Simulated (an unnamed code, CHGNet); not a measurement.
# Enthalpy of formation of antifluorite Li₂Se: levels of theory against measurement

Reference value: -1.45 eV/atom (measured, 298 K, no zero-point or thermal correction; as tabulated in Zhang et al. (2018), doi:10.1038/s41524-018-0065-z).

| level (code) | value (eV/atom) | difference (eV/atom) |
|---|---|---|
| CHGNet-r²SCAN (CHGNet) | -1.423 | +0.027 |
| PBE (unnamed code) | -1.271 | +0.179 |
| rVV10 (unnamed code) | -1.295 | +0.155 |
| r²SCAN (unnamed code) | -1.429 | +0.021 |
| HSE06 (unnamed code) | -1.389 | +0.061 |

Nearest, and too close to rank with a margin of 0.030 eV/atom (twice that across the reference) picked here for doubts on the reference and the settings, and for temperature and zero-point motion: r²SCAN (+0.021 eV/atom), CHGNet-r²SCAN (+0.027 eV/atom). Farthest off: PBE (+0.179 eV/atom). Within 0.2 eV/atom: CHGNet-r²SCAN, PBE, rVV10, r²SCAN, HSE06. The lowest first-principles rung that does so: DFT without exact exchange (PBE, rVV10, r²SCAN).

The reference has no zero-point or thermal correction, while the calculations are for a static lattice, so the differences are not the levels' errors alone.  HSE06: hybrids on metals are sensitive to the k mesh and can open a false gap. Each level is taken at its own relaxed cell. The unnamed code's density-functional and Hartree–Fock values are scalar-relativistic unless marked +SOC, with PAW data made under PBE.

Machine-learned potentials (CHGNet-r²SCAN) are trained on DFT data, which may include these solids.

Differences are worked out from the printed values.

The unnamed code is an electronic-structure program.
